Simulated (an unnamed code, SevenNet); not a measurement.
For corundum In2O3 (high-pressure phase), the machine-learned potential SevenNet-0 (trained on PBE and PBE+U data) gives:

- lattice constant a: 5.580 Å
- lattice parameter c: 14.783 Å

### Question
What does r²SCAN+rVV10 (unnamed code, PAW) give for the same quantities?

### Answer

- lattice constant a: 5.498 Å (falls by 1.5 %)
- lattice parameter c: 14.489 Å (shrinks by 2.0 %)

Changes are worked out from the printed values.

Unless a cell is named, each level is at its own relaxed cell (SevenNet-0 13.29, r²SCAN+rVV10 12.64 Å³/atom).

The unnamed code's density-functional and Hartree–Fock values are scalar-relativistic unless marked +SOC, with PAW data made under PBE.
